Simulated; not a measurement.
## Generalised stacking-fault line: Be (hcp), prismatic {11-20} plane, cut in the gap of 1.13 Å, slip along <0001>

Level of theory: PBE (plane waves to 420 eV, PAW).

One fault in a tilted periodic cell of 14 layers (15.853 Å high, held); atoms relax along the normal alone, which with the held height raises the peaks somewhat. Slip vector 3.561 Å long. k-points: Γ-centred 10×11×3 mesh; occupations: Fermi-Dirac, 0.10 eV; spin polarisation not allowed. Spin-orbit coupling is left out.

| fraction of slip | γ (mJ/m²) |
|---|---|
| 0.000 | 0 |
| 0.083 | 361 |
| 0.167 | 1391 |
| 0.250 | 2841 |
| 0.333 | 4073 |
| 0.417 | 4636 |
| 0.500 | 4799 |
| 0.583 | 4634 |
| 0.667 | 4069 |
| 0.750 | 2828 |
| 0.833 | 1373 |
| 0.917 | 338 |

```
Property                                                                                             Value
--------------------------------------------------------------------------  ------------------------------
highest fault energy on the line                                            4800 mJ/m² at 0.50 of the slip
inner minima (faults that can rest on this line)                               none on the points computed
steepest rise (ideal shear stress of rigid slip, from neighbouring points)                          49 GPa
pressure of the held cell at the peak                                                             6.56 GPa
```
